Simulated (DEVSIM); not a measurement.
Device: TiN/ZrO2/SiO2/n-Si capacitor, at 400 K.

| layer (left to right) | material | thickness (nm) | Nd (cm⁻³) |
|---|---|---|---|
| 1 | ZrO2 | 8.30 | - |
| 2 | SiO2 | 1.20 | - |
| 3 | Si | 3100 | 3.5e16 |

Metal gate on the left, work function 4.7 eV. Fixed charge at the semiconductor interface -1.7e10 cm⁻² (in units of +e); no interface traps.

This is a model device: material constants are rounded textbook-type values typed into the input, and sizes, dopings and lifetimes were drawn at random. Values at 300 K; Nc and Nv go as T^1.5, mobilities as T to minus their exponent, the gap by Varshni's rule with the affinity fixed.

```csv
parameter,ZrO2,SiO2,Si
gap (eV),5.7,9,1.124
affinity (eV),2.6,0.9,4.05
permittivity,25,3.9,11.7
Nc (cm⁻³),-,-,2.86e19
Nv (cm⁻³),-,-,3.1e19
Varshni α (eV/K),-,-,0.000473
Varshni β (K),-,-,636
```

Model (solved in DEVSIM): 1D Poisson equation in equilibrium, Boltzmann statistics, complete ionisation; no quantum confinement or tunnelling. Metal contacts follow the ideal Schottky-Mott rule: no Fermi-level pinning, no interface dipoles.

The interface trap density was swept, all else fixed.

```tsv
interface trap density (cm^-2 eV^-1)	threshold voltage (band bending 2φF) (V)	flat-band voltage (V)	minimum of the low-frequency capacitance (μF/cm²)
0	-0.26	0.41	0.0795
1e10	-0.26	0.41	0.0809
1e11	-0.26	0.41	[?]
3e11	-0.26	0.42	0.121
1e12	-0.27	0.47	0.208
2e12	-0.27	0.53	0.313
```

Q: Complete the blanks.

A: 
- 1e11, minimum of the low-frequency capacitance (μF/cm²): 0.0935
